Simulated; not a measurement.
The parent structure is Al in the fcc (Cu type) structure (space group Fm-3m, No. 225; a = 4.0405 Å).

(Cell as relaxed with PBE.)

Levels (PAW): PBE (420 eV, no SOC); PBEsol (420 eV, no spin-orbit coupling).

Each level relaxes its own structure.

```json
[
 {"base": "volume per atom", "PBE": "16.49 Å³", "PBEsol": "16.17 Å³"},
 {"base": "lattice parameter a", "PBE": "4.040 Å", "PBEsol": "4.014 Å"},
 {"base": "band gap", "PBE": "zero", "PBEsol": "zero"}
]
```

Perturbation: every Al is replaced by Co; the structure is relaxed again.

```tsv
quantity	PBE	PBEsol
shortest interatomic distance	2.490 Å	[?]
largest site moment	1.72 μB	[?]
```

Given the PBE results, estimate those of PBEsol.


- shortest interatomic distance, PBEsol: 2.451 Å
- largest site moment, PBEsol: 1.66 μB

PBE's shortest interatomic distance lies 0.0382 Å above PBEsol's (1.6 %); PBE's largest site moment lies 0.053 μB above PBEsol's. Neither level is exact; PBEsol is the comparison here, not a measurement.

Other magnetic orders, which the real material may have, were not ruled out. No phonon test of stability was made. This is not the structure that Co has at room temperature and ambient pressure.
